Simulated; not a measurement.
## CH3 on the 1x1 (100) surface of rock-salt TiC (cut with top plane C + Ti), one in a 2x2 cell, started at the site 'bridge C-Ti (span 2.2 Å)'

Host crystal: rock-salt TiC, a metal or without a clear band gap (PBE).

These are PBE (plane waves to 420 eV, PAW) values and carry that method's errors.

Set-up: 36 atoms, 6.6 Å thick at the start under the adsorbate (thin: gaps and levels are the slab's own); mesh 5x5x1; 0.1 eV smearing; dipole correction on; 16 atoms held, the rest relaxed; no symmetry held; no spin, no spin-orbit, no U, no dispersion correction. At the end it is bonded to C + 2 Ti. In PBE it is, or lies within 0.03 eV of, the lowest of the starts that converged.

```yaml
adsorption energy against CH4(g) − ½ H2(g): 0.49 eV
work_function_of_the_top_face: 3.42 eV
change_of_the_work_function: -1.03 eV
change_of_the_step_from_the_bottom_to_the_top_vacuum_level_against_the_clean_slab: -1.02 eV
energy_released_by_relaxation: 1.64 eV
height of the binding atom over the mean of the host atoms within 0.3 Å of the top one: 1.640 Å
nearest_host_atoms_of_the_binding_atom: C at 1.54 Å, Ti at 2.56 Å, Ti at 2.56 Å
largest_move_of_a_host_atom: 0.11 Å
note: in the relaxation the adsorbate left its starting site by 0.8 Å
cost: very roughly 40 core-minutes
```

A negative adsorption energy means that the adsorbate is more stable on the surface than in its reference.
